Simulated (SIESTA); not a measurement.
A self-consistent single point of BeTe (F-43m, 2 atoms in the cell) with SIESTA.

Method of the run: GGA PBE, numerical atomic orbitals DZP, PseudoDojo PBE standard norm-conserving potentials (rewritten from UPF to PSML) in SIESTA.

The change in words: lattice scaled by 0.98; kgrid.MonkhorstPack: 8 8 8 → 6 6 6. Reference geometry:
```yaml
crystal:
  lattice:
    - [0.00000, 2.80092, 2.80092]
    - [2.80092, 0.00000, 2.80092]
    - [2.80092, 2.80092, 0.00000]
  atoms:
    - { symbol: Be, position: [0.00000, 0.00000, 0.00000] }
    - { symbol: Te, position: [0.25000, 0.25000, 0.25000] }
```

Reference input (self-consistent single point, DFT, GGA PBE, numerical atomic orbitals DZP, PseudoDojo PBE standard norm-conserving potentials (rewritten from UPF to PSML)): XC.functional = GGA; XC.authors = PBE; potentials = PseudoDojo PBE standard; PAO.BasisSize = DZP; PAO.EnergyShift = 0.01 Ry; MeshCutoff = 400 Ry; kgrid.MonkhorstPack = 8 8 8; OccupationFunction = FD; ElectronicTemperature = 580.23 K; PAO.Polarization.NonPerturbative = true; MaxSCFIterations = 150; SCF.Mixer.Method = Pulay. This run's input differs from it in these lines:

```diff
@@ -12,5 +12,5 @@
 %block LatticeVectors
-     0.000000000    2.800925000    2.800925000
-     2.800925000    0.000000000    2.800925000
-     2.800925000    2.800925000    0.000000000
+     0.000000000    2.744906000    2.744906000
+     2.744906000    0.000000000    2.744906000
+     2.744906000    2.744906000    0.000000000
 %endblock LatticeVectors
@@ -19,3 +19,3 @@
      0.000000000    0.000000000    0.000000000  1
-     1.400462500    1.400462500    1.400462500  2
+     1.372453000    1.372453000    1.372453000  2
 %endblock AtomicCoordinatesAndAtomicSpecies
@@ -29,5 +29,5 @@
 %block kgrid.MonkhorstPack
-    8   0   0  0.0
-    0   8   0  0.0
-    0   0   8  0.0
+    6   0   0  0.0
+    0   6   0  0.0
+    0   0   6  0.0
 %endblock kgrid.MonkhorstPack
```

The program printed (abridged):

```
        iscf     Eharris(eV)        E_KS(eV)     FreeEng(eV)     dDmax    Ef(eV) dHmax(eV)
   scf:    1    -3219.829040    -3228.524663    -3228.524663  1.082611 -4.968410  8.681340
   scf:    2    -3230.618051    -3229.674511    -3229.674511  0.227046 -4.900427  4.371180
   scf:    3    -3230.200449    -3230.008777    -3230.008777  0.176015 -4.879786  0.511419
   scf:    4    -3229.990772    -3230.003270    -3230.003270  0.043746 -4.755668  0.717618
   scf:    5    -3230.016516    -3230.011218    -3230.011218  0.023345 -4.793227  0.117728
   scf:    6    -3230.011532    -3230.011420    -3230.011420  0.004504 -4.774033  0.003742
   scf:    7    -3230.011419    -3230.011419    -3230.011419  0.000071 -4.775041  0.003873
   scf:    8    -3230.011420    -3230.011420    -3230.011420  0.000208 -4.775671  0.000021
   scf:    9    -3230.011420    -3230.011420    -3230.011420  0.000001 -4.775671  0.000011
SCF Convergence by DM+H criterion
max |DM_out - DM_in|         :     0.0000010335
max |H_out - H_in|      (eV) :     0.0000111324
SCF cycle converged after 9 iterations

Using DM_out to compute the final energy and forces

siesta: E_KS(eV) =            -3230.0114

siesta: E_KS - E_eggbox =     -3230.0114

siesta: Atomic forces (eV/Ang):
     1   -0.000117   -0.000117   -0.000117
     2    0.000140    0.000140    0.000140
   Tot    0.000023    0.000023    0.000023
   Max    0.000140
   Res    0.000129    sqrt( Sum f_i^2 / 3N )
   Max    0.000140    constrained

Stress tensor Voigt[x,y,z,yz,xz,xy] (kbar):      -32.75      -32.75      -32.75       -0.53       -0.53       -0.53
(Free)E + p*V (eV/cell)    -3229.1660
Target enthalpy (eV/cell)    -3230.0114

siesta: Program's energy decomposition (eV):
siesta: FreeEng =     -3230.011420

   [... lines left out ...]
siesta:    -0.020438   -0.000328   -0.000328
siesta:    -0.000328   -0.020438   -0.000328
siesta:    -0.000328   -0.000328   -0.020438

siesta: Cell volume =         41.363038 Ang**3

siesta: Pressure (static):
siesta:                Solid            Molecule  Units
siesta:           0.00022260          0.00022255  Ry/Bohr**3
siesta:           0.02043793          0.02043367  eV/Ang**3
siesta:          32.74517362         32.73835367  kBar
```

The run converged in 9 iterations. Against the reference run the free energy goes up by 6.0 meV/atom, the pressure goes from -0.48 to 3.27 GPa and the gap on the mesh goes from 2.046 to 1.889 eV. The energy difference is not the energy of compression alone: the k-mesh changed as well, and the two pressures imply a clearly larger rise, so numerical errors of a few meV/atom are part of it.

The starting cell has typed, rounded lattice constants, without a prior relaxation at this level. Its lattice was rescaled by up to half a per cent. For this run, on top of that: lattice scaled by 0.98. Spin-orbit coupling is off. Values carry the incompleteness of an atom-centred basis. With a pressure of about 3 GPa the cell is away from its equilibrium volume at this level.
